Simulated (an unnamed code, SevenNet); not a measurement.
Antifluorite Rb2S: bulk modulus B0 by level of theory

No measured value is used here.

```json
[
 {"level (code)": "SevenNet-0", "value (GPa)": "15.3", "cell (Å³/atom)": "40.13"},
 {"level (code)": "SevenNet-l3i5", "value (GPa)": "14.9", "cell (Å³/atom)": "40.52"},
 {"level (code)": "LDA (unnamed code)", "value (GPa)": "20.7", "cell (Å³/atom)": "35.52"},
 {"level (code)": "PBE (unnamed code)", "value (GPa)": "15.7", "cell (Å³/atom)": "40.04"},
 {"level (code)": "PBEsol (unnamed code)", "value (GPa)": "17.6", "cell (Å³/atom)": "37.66"},
 {"level (code)": "r²SCAN (unnamed code)", "value (GPa)": "17.6", "cell (Å³/atom)": "39.10"}
]
```

LDA, PBE, PBEsol, r²SCAN: the bulk modulus is −V dP/dV from two relaxed cells at ±2 % in volume. Each level is taken at its own relaxed cell. Cutoffs differ between the levels. The unnamed code's density-functional and Hartree–Fock values are scalar-relativistic unless marked +SOC, with PAW data made under PBE.

Machine-learned potentials (SevenNet-0, SevenNet-l3i5) are trained on DFT data: a solid inside that data is no test of them.

The unnamed code is a quantum-chemistry and plane-wave program.
